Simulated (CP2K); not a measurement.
A self-consistent single point of ZrS₂ (P-3m1, 3 atoms in the cell) with CP2K.

Method: CP2K with PBE, GPW, DZVP-MOLOPT-SR-GTH basis, GTH-PBE potentials (GTH_POTENTIALS).

The change in words: lattice scaled by 0.98. Reference geometry:
```xyz
3
Lattice="3.7648 0.0000 0.0000 -1.8824 3.2604 0.0000 0.0000 0.0000 6.1613" Properties=species:S:1:pos:R:3 pbc="T T T"
Zr     0.0000     0.0000     0.0000
S      1.8824     1.0868     4.6955
S      0.0000     2.1736     1.4658
```

Reference input (self-consistent single point, DFT PBE, GPW, DZVP-MOLOPT-SR-GTH basis, GTH-PBE potentials (GTH_POTENTIALS)): CUTOFF = 500 Ry; REL_CUTOFF = 60 Ry; KPOINTS/SCHEME = MONKHORST-PACK 8 8 5; GAMMA_CENTERED = T; XC_FUNCTIONAL = PBE; Zr/BASIS_SET = DZVP-MOLOPT-SR-GTH-q12; Zr/POTENTIAL = GTH-PBE-q12; S/BASIS_SET = DZVP-MOLOPT-SR-GTH-q6; S/POTENTIAL = GTH-PBE-q6; METHOD = GPW; EPS_DEFAULT = 1e-11; NGRIDS = 5. This run's input differs from it in these lines:

```diff
@@ -60,5 +60,5 @@
     &CELL
-      A 3.76483800 0.00000000 0.00000000
-      B -1.88241900 3.26044600 0.00000000
-      C 0.00000000 0.00000000 6.16129700
+      A 3.68954100 0.00000000 0.00000000
+      B -1.84477100 3.19523700 0.00000000
+      C 0.00000000 0.00000000 6.03807100
       PERIODIC XYZ
@@ -67,4 +67,4 @@
       Zr       0.00000000     0.00000000     0.00000000
-      S        1.88242088     1.08681425     4.69546283
-      S       -0.00000188     2.17363175     1.46583417
+      S        1.84477218     1.06507793     4.60155353
+      S       -0.00000218     2.13015907     1.43651747
     &END COORD
```

Output, abridged:

```
 SCF WAVEFUNCTION OPTIMIZATION

  Step     Update method      Time    Convergence         Total energy    Change
     1 NoMix/Diag. 0.20E+00      -     1.82198257       -67.8746332007 -6.79E+01
     2 Broy./Diag. 0.20E+00      -     0.02423201       -67.8150560446  5.96E-02
     3 Broy./Diag. 0.20E+00      -     0.10877424       -67.7679991141  4.71E-02
     4 Broy./Diag. 0.20E+00      -     0.01220897       -67.7079043522  6.01E-02
     5 Broy./Diag. 0.20E+00      -     0.00587802       -67.6894278767  1.85E-02
     6 Broy./Diag. 0.20E+00      -     0.00344857       -67.6849666856  4.46E-03
   [... 8 lines left out ...]
    15 Broy./Diag. 0.20E+00      -     0.00000516       -67.7138313400 -9.96E-06
    16 Broy./Diag. 0.20E+00      -     0.00000055       -67.7138570543 -2.57E-05
    17 Broy./Diag. 0.20E+00      -     0.00000091       -67.7138887014 -3.16E-05
    18 Broy./Diag. 0.20E+00      -     0.00000004       -67.7138960523 -7.35E-06
  *** SCF run converged in    18 steps ***

  Overlap energy of the core charge distribution:               0.00000000000118
  Self energy of the core charge distribution:               -134.78814974727553
  Core Hamiltonian energy:                                     29.91224116779143
  Hartree energy:                                              47.62967037817074
  Exchange-correlation energy:                                -10.46765785094951

  Total energy:                                               -67.71389605226167

 ENERGY| Total FORCE_EVAL ( QS ) energy [hartree]            -67.713897469819898

 FORCES| Atomic forces [hartree/bohr]
 FORCES|   Atom     x               y               z               |f|
 FORCES|      1  9.56931896E-14  7.99505518E-09 -7.22157777E-09   1.07736759E-08
   [... lines left out ...]

 STRESS| Analytical stress tensor [bar]
 STRESS|                        x                   y                   z
 STRESS|      x       -7.02083900978E+03  -1.94569972045E-01   8.18383371170E-01
 STRESS|      y       -1.94569972045E-01  -7.02147843140E+03  -5.68580540870E-01
 STRESS|      z        8.18383371170E-01  -5.68580540870E-01   5.35354358172E+03
 STRESS| 1/3 Trace                                            -2.89625795315E+03
```

The run converged in 18 iterations. Against the reference run the free energy drops by 25.9 meV/atom, the pressure goes from -5.05 to -0.29 GPa, the largest force goes from 0.603 to 0.042 eV/Å and the gap on the mesh goes from 1.051 to 1.032 eV.

The starting cell comes from a database of computed structures (which also holds hypothetical and non-ambient phases and stackings), without a prior relaxation at this level. Its lattice was rescaled by a random factor within 2.5 % of one. For this run, on top of that: lattice scaled by 0.98. Values carry the incompleteness of an atom-centred basis.

Cost on one core of a shared machine: roughly 40 s.
